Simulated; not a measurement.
Starting geometry of a relaxation of a model of amorphous gallium oxide (Ga28O42), as a machine-learned potential (CHGNet) left it. It is a model cell: composition and starting density were chosen by hand, and all elements were melted together.

```xyz
70
Lattice="9.6701 0.0000 0.0000 0.0000 9.6701 0.0000 0.0000 0.0000 9.6701" Properties=species:S:1:pos:R:3 pbc="T T T"
Ga     7.8082     1.5569     5.4672
Ga     7.9401     8.2811     5.2657
Ga     8.2341     0.0681     9.2932
Ga     3.2929     8.3961     2.8103
Ga     5.1047     8.0248     0.2291
Ga     2.4699     3.1034     6.4979
Ga     5.7361     6.9686     6.6735
Ga     6.3828     5.2090     9.0606
Ga     1.9988     6.4991     6.4999
Ga     0.7127     6.7080     3.4081
Ga     3.5003     9.3754     5.7221
Ga     2.5612     0.0905     9.5923
Ga     5.4450     0.6050     7.9443
Ga     8.9425     6.6781     7.6950
Ga     0.9850     0.2724     6.7876
Ga     3.8069     3.0919     9.5750
Ga     3.1995     1.5810     2.8657
Ga     5.9286     3.5028     6.7942
Ga     8.4284     2.3695     1.2245
Ga     1.4310     4.0202     2.2302
Ga     5.7227     3.7420     2.2591
Ga     8.1849     9.1508     2.7861
Ga     6.0892     6.5798     2.8910
Ga     2.1010     6.3552     0.1898
Ga     9.4975     4.3114     5.3806
Ga     3.9030     5.0530     4.9325
Ga     8.7030     6.8382     0.7512
Ga     0.5476     2.6549     8.6487
O      0.2208     4.9015     3.4874
O      9.3299     8.1487     3.9377
O      9.5897     6.1037     6.0190
O      2.4909     7.0431     3.7039
O      0.7297     6.7658     1.4763
O      7.2726     0.1958     4.2331
O      3.9746     6.4738     6.1291
O      0.3581     3.2510     0.8677
O      3.9639     1.1606     8.9730
O      4.8830     7.8105     2.0525
O      8.2791     5.5711     9.1219
O      9.0493     8.1301     9.0645
O      4.2909     3.4517     5.8926
O      4.9343     8.9263     6.7633
O      7.5077     7.6076     1.9205
O      2.4601     1.2335     6.1489
O      5.4278     3.5835     8.7851
O      6.2534     5.2806     1.3345
O      8.7972     0.4936     1.4410
O      7.8702     3.3536     5.2794
O      1.9669     8.3961     6.2922
O      1.0848     0.7077     8.6440
O      1.2768     6.2566     8.2194
O      3.8748     0.1459     3.9495
O      8.9550     0.2725     6.1950
O      2.4920     0.1671     1.7963
O      6.3233     9.4500     9.3867
O      2.7300     4.8257     1.0668
O      4.3284     2.5996     1.6971
O      2.0403     2.7935     3.4476
O      7.5039     7.7410     6.9676
O      3.1386     7.9755     9.6012
O      5.4505     6.7743     8.6666
O      7.1849     2.7024     2.4431
O      6.5463     5.1904     7.0328
O      0.4912     3.0609     6.7401
O      2.1059     4.7895     5.5498
O      5.0362     5.0067     3.5041
O      2.3763     3.3223     8.4152
O      6.5123     7.1161     4.6379
O      6.3987     1.7079     6.8068
O      8.3789     1.9507     9.0021
```

Level of theory: PBE, scalar-relativistic without spin-orbit coupling (plane waves to 420 eV, PAW). Sampling: the zone centre alone; Fermi-Dirac width 0.02 eV; no spin polarisation. The cell is held.

Cut-offs for bonds: Ga-Ga 2.68 Å, Ga-O 2.32 Å, O-O 1.58 Å. Two cations that share two anions don't count as bonded, nor two that share one unless they lie closer than Ga-Ga 2.61 Å.

### Question
What does the relaxation do?

### Answer
The energy falls by 4 meV/atom in 8 steps, and the largest force component goes from 0.33 to 0.009 eV/Å. Self-consistency was reached. Stress components of up to 1.8 GPa stay. Mean coordination at one set of cut-offs (metal atoms count anions alone where O, N, F or Cl are present): Ga 4.32 to 4.36, O 2.88 to 2.90.

### Question
Which 6 atoms move most, and how (Å, apart from the cell's own change and a common shift)?

### Answer

```csv
atom,dx,dy,dz
O48,0.33,-0.08,-0.30
Ga16,0.09,-0.20,-0.01
O53,-0.07,-0.03,0.17
Ga18,-0.12,-0.02,0.14
O62,-0.12,-0.12,-0.04
Ga25,0.16,0.03,-0.05
```
